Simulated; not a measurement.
# Response to strain in Li

Start from Li in the bcc (W type) structure (space group Im-3m, No. 229; a = 3.435 Å; relaxed with 0.1 eV smearing).

Strains are applied to the cell and any free atomic positions relax.

Computed with PBE (PAW, without spin-orbit coupling).

Notes on the quantities. energy relative to the base: free energy F.

| case | energy relative to the base | pressure | volume per atom |
|---|---|---|---|
| base | 0 meV/atom | 0.0 GPa | 20.27 Å³ |
| isotropic strain −3.00 % | +7.7 meV/atom | 1.5 GPa | 18.50 Å³ |
| isotropic strain −1.50 % | +1.9 meV/atom | 0.7 GPa | 19.37 Å³ |
| isotropic strain −1.00 % | +0.8 meV/atom | 0.4 GPa | 19.67 Å³ |
| isotropic strain −0.50 % | +0.2 meV/atom | 0.2 GPa | 19.97 Å³ |
| isotropic strain +0.50 % | +0.2 meV/atom | -0.2 GPa | 20.57 Å³ |
| isotropic strain +1.50 % | +1.7 meV/atom | -0.6 GPa | 21.19 Å³ |
| isotropic strain +2.00 % | ___ | ___ | 21.51 Å³ |
| isotropic strain +2.50 % | +4.6 meV/atom | -0.9 GPa | 21.83 Å³ |
| isotropic strain +3.00 % | +6.6 meV/atom | -1.1 GPa | 22.15 Å³ |

Question: Fill in the withheld entries from the trend.

Answer: 
- isotropic strain +2.00 %, energy relative to the base: +3.0 meV/atom
- isotropic strain +2.00 %, pressure: -0.7 GPa

Stability against distortions was not tested.
